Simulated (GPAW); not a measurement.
GPAW run on BPO4 (P1, 6 atoms in the cell): self-consistent single point.

Method of the run: PBEsol, GPAW PAW datasets PBEsol (made by gpaw-setup) (plane waves; GPAW).

The change in words: atoms moved at random. Reference geometry:
```yaml
crystal:
  lattice:
    - [-2.13000, 2.13000, 3.26259]
    - [2.13000, -2.13000, 3.26259]
    - [2.13000, 2.13000, -3.26259]
  atoms:
    - { symbol: B, position: [0.25000, 0.75000, 0.50000] }
    - { symbol: P, position: [0.00000, 0.00000, 0.00000] }
    - { symbol: O, position: [0.26534, 0.38482, 0.39680] }
    - { symbol: O, position: [0.61518, 0.01198, 0.88052] }
    - { symbol: O, position: [0.98802, 0.86854, 0.60320] }
    - { symbol: O, position: [0.13146, 0.73466, 0.11948] }
```

Reference input (self-consistent single point, DFT PBEsol, plane waves, GPAW PAW datasets PBEsol (made by gpaw-setup)): mode = pw; ecut = 950 eV; xc = PBEsol; kpts = 6 6 6; mesh shift (steps) = 0 0 0; occupations.name = fixed-uniform; nbands = -8; convergence.bands = -6; symmetry.symmorphic = false; symmetry.tolerance = 0.0005; maxiter = 150. This run's input differs from it in these lines:

```diff
@@ -8,8 +8,8 @@
                     [2.130002, 2.130002, -3.262593]],
-              positions=[[2.130002, 0.000000, 1.631296],
-                         [0.000000, 0.000000, 0.000000],
-                         [1.099677, 0.590692, 0.826611],
-                         [0.590692, 3.160327, -0.826611],
-                         [1.030325, 1.539310, 4.089204],
-                         [1.539310, -1.030325, 2.435982]],
+              positions=[[2.078499, 0.016273, 1.665619],
+                         [-0.069902, -0.086457, -0.004796],
+                         [1.160706, 0.644066, 0.805188],
+                         [0.624608, 3.194801, -0.837204],
+                         [1.039797, 1.535282, 4.072959],
+                         [1.556303, -1.043961, 2.454716]],
               pbc=True)
```

Log, with long lists cut:

```
     iter     time        total  log10-change:
                         energy   eigst   dens
iter:   1 --:--:--   -51.749997   +0.71
iter:   2 --:--:--   -50.765110   -0.65  -0.81
iter:   3 --:--:--   -47.560772   -0.50  -0.86
iter:   4 --:--:--   -47.504659   -1.32  -1.23
iter:   5 --:--:--   -47.627807   -1.39  -1.35
iter:   6 --:--:--   -47.532378   -1.69  -1.71
iter:   7 --:--:--   -47.550995   -2.47  -2.02
iter:   8 --:--:--   -47.511811   -2.12  -1.90
iter:   9 --:--:--   -47.510000   -2.96  -2.43
iter:  10 --:--:--   -47.507054c  -3.61  -2.52
iter:  11 --:--:--   -47.507052c  -5.28  -3.24
iter:  12 --:--:--   -47.507026c  -4.93  -3.28
iter:  13 --:--:--   -47.507009c  -5.61  -3.33
iter:  14 --:--:--   -47.507078c  -5.03  -3.45
iter:  15 --:--:--   -47.507018c  -5.47  -3.35
iter:  16 --:--:--   -47.507009c  -5.91  -3.75
iter:  17 --:--:--   -47.507008c  -6.81  -3.97
iter:  18 --:--:--   -47.507012c  -5.88  -4.13c
iter:  19 --:--:--   -47.507008c  -6.44  -3.88
iter:  20 --:--:--   -47.507008c  -6.92  -4.38c
iter:  21 --:--:--   -47.507007c  -7.89c -4.57c
Converged after 21 iterations.

Dipole moment: (3.025319, 0.640202, 0.004312) |e|*Ang

Energy contributions relative to reference atoms: (reference = -18088.616834)

Kinetic:        +77.284445
Potential:      -68.688988
External:        +0.000000
XC:             -56.882940
Entropy (-ST):   +0.000000
Local:           +0.780476
SIC:             +0.000000
--------------------------
Free energy:    -47.507007
Extrapolated:   -47.507007

Showing only first 2 kpts
 Kpt  Band  Eigenvalues  Occupancy
  0    14      1.86322    2.00000
  0    15      2.25905    2.00000
  0    16      9.99800    0.00000
  0    17     10.76250    0.00000

  1    14      1.94769    2.00000
  1    15      2.20668    2.00000
  1    16     10.70821    0.00000
  1    17     11.20893    0.00000

Fermi level: 6.30898

Gap: 7.378 eV
Transition (v -> c):
   [... lines left out ...]
Direct gap: 7.739 eV
   [... lines left out ...]
  0 B     0.70711   -0.37732   -0.73562
  1 P     6.78700    6.58854   -0.37734
  2 O    -2.16836   -0.75286   -0.54757
  3 O     1.81476   -3.52268   -2.13212
  4 O    -5.55641   -3.38509    4.73475
  5 O    -1.58757    1.45023   -0.94084

Stress tensor:
    -0.150177     0.021503     0.111576
     0.021503    -0.138309     0.018576
     0.111576     0.018576    -0.154405
Stress (GPa, Voigt): [-24.0609 -22.1595 -24.7385   2.9763  17.8765   3.4451]
```

The run converged in 21 iterations. GPAW prints stress with tension positive. Against the reference run the free energy rises by 123 meV/atom, the largest force goes from 2.050 to 9.466 eV/Å and the gap on the mesh goes from 8.049 to 7.378 eV.

At such cutoffs GPAW's stress carries a finite-basis (Pulay) error, which enters relaxed cells too; its log prints stress with tension positive.

The starting cell comes from a database of computed structures (which also holds hypothetical and non-ambient phases and stackings), without a prior relaxation at this level. Its lattice was rescaled by a random factor within 2.5 % of one. For this run, on top of that: atoms moved at random. Forces in this geometry exceed 1 eV/Å.

Cost on one core of a shared machine: roughly 2 min.
